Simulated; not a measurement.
# Ca2RuO4, pressure series

Consider Ca₂RuO₄ (space group Cmce, No. 64; ferromagnetic; a cell from a computed database, its experimental status unchecked).

```cif
data_Ca4O8Ru2
_chemical_formula_sum 'Ca4 Ru2 O8'
_space_group_name_H-M_alt 'P 1'
_space_group_IT_number 1
_cell_length_a 6.73721
_cell_length_b 6.73721
_cell_length_c 5.23535
_cell_angle_alpha 90.000
_cell_angle_beta 90.000
_cell_angle_gamma 45.724
loop_
_space_group_symop_operation_xyz
  'x, y, z'
loop_
_atom_site_label
_atom_site_type_symbol
_atom_site_fract_x
_atom_site_fract_y
_atom_site_fract_z
_atom_site_occupancy
Ca1 Ca 0.65346 0.65346 0.00000 1
Ca2 Ca 0.34654 0.34654 0.00000 1
Ca3 Ca 0.84654 0.84654 0.50000 1
Ca4 Ca 0.15346 0.15346 0.50000 1
Ru1 Ru 0.00000 0.00000 0.00000 1
Ru2 Ru 0.50000 0.50000 0.50000 1
O1 O 0.33416 0.33416 0.50000 1
O2 O 0.66584 0.66584 0.50000 1
O3 O 0.16584 0.16584 0.00000 1
O4 O 0.83416 0.83416 0.00000 1
O5 O 0.18434 0.81566 0.68434 1
O6 O 0.81566 0.18434 0.31566 1
O7 O 0.31566 0.68434 0.18434 1
O8 O 0.68434 0.31566 0.81566 1
```

Cell and atoms are relaxed at each pressure.

All numbers come from PBEsol (PAW; 420 eV plane waves; no spin-orbit coupling).

```csv
case,shortest interatomic distance,largest site moment
base,3.616 bohr,0.57 μB
pressure −2 GPa,3.630 bohr,0.58 μB
pressure −1 GPa,3.623 bohr,0.58 μB
pressure 0.3 GPa,3.614 bohr,0.57 μB
pressure 0.7 GPa,3.612 bohr,0.57 μB
pressure 1.5 GPa,3.606 bohr,0.56 μB
pressure 3 GPa,3.597 bohr,0.55 μB
pressure 5 GPa,3.585 bohr,0.54 μB
pressure 7.5 GPa,3.571 bohr,0.53 μB
pressure 10 GPa,[?],[?]
```

### Question
What belongs in the blanks?

### Answer

- pressure 10 GPa, shortest interatomic distance: 3.558 bohr
- pressure 10 GPa, largest site moment: 0.52 μB

The magnetic state is the one reached from the starting moments; the real material's order can differ, and small cells can't hold many antiferromagnetic ones. Load acts through the strain it causes; cell and atoms are relaxed under it. Stability against distortions was not tested. No other phases were tried under pressure. No Hubbard U is applied, and correlation can decide whether such a compound is a metal.
